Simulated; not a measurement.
A constructed model of the (111) surface of fcc Ag, (√3x√3)R30° surface alloy, Ti on one Ag site of the top plane (bottom of the slab: a bare face, its two planes held)

Computed with PBE (plane waves to 420 eV, PAW).

Slab: 18 atoms, 12.0 Å thick at the start with caps and adatoms (thin: gaps and levels are the slab's own); k 9x9x1, smearing 0.1 eV, dipole-corrected; 6 atoms held, the rest relaxed; symmetry of the start imposed; no spin, no spin-orbit, no U. It is one candidate, not shown to be the stable structure of the face.

```json
{
  "work_function_of_the_top_face": "4.48 eV",
  "energy_released_by_relaxation": "0.034 eV",
  "cost": "roughly 7 core-minutes"
}
```
